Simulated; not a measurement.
## HfSi (model structure, started from the rocksalt type, Fm-3m, No. 225, 2 atoms in the cell): enthalpy of formation by level of theory

No measured value is used here.

| level (code) | value (eV/atom) |
|---|---|
| PBE | [?] |
| PBEsol | -0.603 |
| PBE-D3(BJ) | -0.607 |
| r²SCAN | -0.605 |
| HSE06 | -0.615 |
| PBE0 | -0.611 |

Question: What belongs in the gaps?

Answer: 
- PBE, value (eV/atom): -0.561

Density-functional levels without +SOC have no spin–orbit coupling, which shifts binding energies of heavy elements. HSE06, PBE0: exact exchange on metals is sensitive to the k mesh and can open a false gap. Values are at the level's own relaxed cell; HSE06 at the r²SCAN cell; PBE0 at the r²SCAN cell. The program's density-functional and Hartree–Fock values are scalar-relativistic unless marked +SOC, with PAW data made under PBE.

A model structure was made by putting elements into a prototype or built by hand; it is no filed structure, need not be a known phase, and can be a saddle point held by its symmetry.
